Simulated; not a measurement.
KTaO$_{3}$ under load (space group Cmmm), PBEsol with spin-orbit coupling, rigid bands. Condition of this run: uniaxial stress along [110] of -2 GPa (compression positive) (the target of the relaxation). Band gap 1.98 eV, N_c = 1.26e19 cm⁻³ and N_v = 3.83e20 cm⁻³ at 300 K, conductivity masses along z (a = (3.99, 0.02, 0.00) Å; b = (0.02, 3.99, 0.00) Å; c = (0.00, 0.00, 3.98) Å) of 0.480 mₑ (electrons) and 2.22 mₑ (holes). Take k_BT = 0.02585 eV.

Problem. What built-in voltage has an abrupt junction with N_A = 1e17 and N_D = 1e17 cm⁻³, all dopants ionised?

Solution. V_bi = E_g/e − (k_BT/e) ln(N_c N_v/(N_A N_D)) = 1.98 − 0.02585 × 13.09 = 1.64 V, for the computed gap.

Problem. A film of it is 8 nm thick, with its normal along the direction named. Estimate the confinement energies in an infinite well.

Solution. ħ²π²/(2m t²) = 0.376 eV·nm²/(m/mₑ × t²) gives 12.2 meV for electrons and 2.65 meV for holes, so the gap would widen to about 1.99 eV. Finite barriers and nonparabolic bands lower this, and with several valleys or bands the heaviest mass along the normal sets the lowest level, not this average.

Problem. Find the intrinsic carrier density and the intrinsic Fermi level.

Solution. n_i = √(N_c N_v) exp(−E_g/2k_BT) = 6.95e19 × exp(−38.29) = 1.6e3 cm⁻³. The level lies (k_BT/2) ln(N_v/N_c) = 44 meV from mid-gap (positive towards the conduction band). Each 0.1 eV added to the gap lowers n_i by a factor of 6.9.

Rigid bands with the computed gap; masses take one relaxation time for all states.
